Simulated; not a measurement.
For HfSeS (P3m1, No. 156, 3 atoms in the cell; start mp-1224282), PBEsol (PAW) gives:

* **equilibrium lattice constant a**: 3.648 Å
* **lattice parameter c**: 6.087 Å
* **cohesive energy**: 5.94 eV/atom

Task: What does PBE-D3(BJ) (PAW) give for the same quantities?

Result: 
- lattice constant a: 3.661 Å (grows by 0.4 %)
- lattice parameter c: 5.935 Å (drops by 2.5 %)
- cohesive energy: 5.83 eV/atom (shrinks by 0.11 eV/atom)

Changes are worked out from the printed values.

Unless a cell is named, each level is at its own relaxed cell (PBEsol 23.38, PBE-D3(BJ) 22.96 Å³/atom).

Levels without +SOC leave out spin–orbit coupling, which shifts energies and cells of such heavy elements.

Caveats: the relaxation could not lower the start's symmetry, so the cell can be a saddle point above a distorted one (PBEsol, PBE-D3(BJ)). The program's density-functional and Hartree–Fock values are scalar-relativistic unless marked +SOC, with PAW data made under PBE.

A start named mp-… is a Materials Project structure, which need not be a measured phase.
